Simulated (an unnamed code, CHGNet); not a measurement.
# How the volume per atom of CaC₂ (monoclinic C2/m, No. 12) moves with the method

No measured value is used here.

| level (code) | value (Å³/atom) |
|---|---|
| CHGNet-r²SCAN (CHGNet) | ? |
| LDA (unnamed code) | 15.01 |
| PBE (unnamed code) | 16.34 |
| PBE-D3(BJ) (unnamed code) | 15.82 |
| r²SCAN-D4 (unnamed code) | 16.01 |

Problem. Complete the blanks.

Solution. 
- CHGNet-r²SCAN (CHGNet), value (Å³/atom): 16.21

CHGNet-r²SCAN, LDA, PBE, PBE-D3(BJ), r²SCAN-D4: the relaxation could not lower the start's symmetry, so the cell can be a saddle point above a distorted one. The unnamed code's density-functional and Hartree–Fock values are scalar-relativistic unless marked +SOC, with PAW data made under PBE.

Machine-learned potentials (CHGNet-r²SCAN) are trained on DFT data, which may include these solids.

The unnamed code is a quantum-chemistry and plane-wave program.
